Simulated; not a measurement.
Unnamed-code run on MnSi (P2_13, 8 atoms in the cell): self-consistent single point.

Method of the run: revPBE, default PAW files made with PBE (plane waves; the unnamed code).

```yaml
crystal:
  lattice:
    - [4.37887, 0.00000, 0.00000]
    - [0.00000, 4.37887, 0.00000]
    - [0.00000, 0.00000, 4.37887]
  atoms:
    - { symbol: Mn, position: [0.36354, 0.13646, 0.86354], spin: 4.0 }
    - { symbol: Mn, position: [0.13646, 0.86354, 0.36354], spin: 4.0 }
    - { symbol: Mn, position: [0.86354, 0.36354, 0.13646], spin: 4.0 }
    - { symbol: Mn, position: [0.63646, 0.63646, 0.63646], spin: 4.0 }
    - { symbol: Si, position: [0.65422, 0.84578, 0.15422] }
    - { symbol: Si, position: [0.84578, 0.15422, 0.65422] }
    - { symbol: Si, position: [0.15422, 0.65422, 0.84578] }
    - { symbol: Si, position: [0.34578, 0.34578, 0.34578] }
```
(The spins are starting values, not results.)

Reference input (self-consistent single point, DFT, PBE, plane waves, default PAW files): basis.ecutwfc = 420 eV; kpoints.mp_grid.grid = 6 6 6; hamiltonian.xc = pbe; hamiltonian.pseudopotentials = {kind: paw} (the program's default PAW files); magnetization.spin_polarized = true; scf.occupations.method = cold; scf.occupations.width = 0.136 eV. This run's input differs from it in these lines:

Unnamed-code input:
```diff
@@ -20,3 +20,3 @@
 hamiltonian:
-  xc: pbe
+  xc: revpbe
   pseudopotentials:
```

Output (repeated stretches shortened):

```
SCF iter   1: F=—  HF=-18168.307867 eV  |F-HF|=—  |Δ(HF+E_count)|=         —  Δρ=2.80e-1 (↑2.80e-1 ↓1.55e-1)  dr2=1.32e1  dr2_m=3.54e1  M=3.933 μB ∫|m|=4.813 μB  β_m=0.30  ethr=3.10e-3  ⟨swp⟩=7.5  Hψ=11133  notcnv=0
Mixer restart at iter 1: flushing history
all-band conjugate gradients solve this SCF's bands
preconditioner: auto → Kerker (q_TF=auto, 2.683 Å⁻¹)
spin=Collinear: Kerker preconditioning applied to the charge; magnetization (m = ρ↑ − ρ↓) channel mixes plain (no charge-response kernel on spin).
   [... lines left out ...]
SCF iter  15: F=—  HF=-18163.424655 eV  |F-HF|=—  |Δ(HF+E_count)|=   3.68e-7  S|Δr|=    0.00e0  Δρ=1.37e-5 (↑1.37e-5 ↓4.61e-6)  dr2=1.55e-7  dr2_m=3.55e-8  M=3.313 μB ∫|m|=3.758 μB  β_m=0.94  ethr=7.32e-10  ⟨swp⟩=2.0  Hψ=4179  notcnv=0  defer=342
SCF iter  16: F=-18163.424655 eV  HF=-18163.424655 eV  |F-HF|=1.41e-9  |Δ(HF+E_count)|=   8.39e-9  S|Δr|=    0.00e0  Δρ=1.68e-6 (↑8.79e-7 ↓1.68e-6)  dr2=3.16e-9  dr2_m=5.50e-10  M=3.313 μB ∫|m|=3.759 μB  ethr=1.32e-10  ⟨swp⟩=9.8  Hψ=10609  notcnv=0
SCF 1 converged in 16 iterations: F = -18163.424655 eV  dr2 = 3.16e-9
Stability not checked (fill_not_monotonic)
Magnetization: 3.3133 μB (39.6567 up, 36.3433 down)
Absolute magnetization: 3.7590 μB (∫|ρ↑−ρ↓|, with the PAW one-centre terms)
Spin contamination: 0.0478 ħ² per cell (⟨S²⟩ above its minimum at these occupations)
Per-site moments (μB) at R_I (Å): [(0.8180097109587068, 0.9094143101759804), (0.8180097109587066, 0.9094143101759804), (0.8180097109587071, 0.9094143101759804), (0.818009710958706, 0.9094143101759804), (-0.026108165118699556, 0.9094143101759804), [...]
Free energy (F): -18163.424655 eV
Internal energy: -18163.430851 eV  (E = F + TS)
   [... lines left out ...]
Fermi energy:    17.916941 eV
   [... lines left out ...]
  atom   8  Si     0.02021920     0.02021920     0.02021920
--- Stress (GPa, compression-positive) ---
       27.317604       0.000000      -0.000000
        0.000000      27.317604       0.000000
       -0.000000       0.000000      27.317604
  P = ⅓ Tr σ = 27.3176 GPa (273.176 kbar)
  The stress holds the Pulay correction. Without it, at fixed plane waves, as pw.x and ABINIT print it: P = 27.2586 GPa
```

The run converged in 16 iterations. Against the reference run the pressure goes from 23.76 to 27.32 GPa, the largest force goes from 0.412 to 0.447 eV/Å and the size of the net moment moves little (0.39 to 0.41 μB/atom).

The starting cell comes from a database of computed structures (which also holds hypothetical and non-ambient phases and stackings), without a prior relaxation at this level. Its lattice was rescaled by a random factor within 2.5 % of one. The moments shrank to a small part of their start, a low-spin state that need not be the lowest. With a pressure of about 27 GPa the cell is away from its equilibrium volume at this level. The unnamed code's pressure includes its estimate of the finite-basis (Pulay) stress.
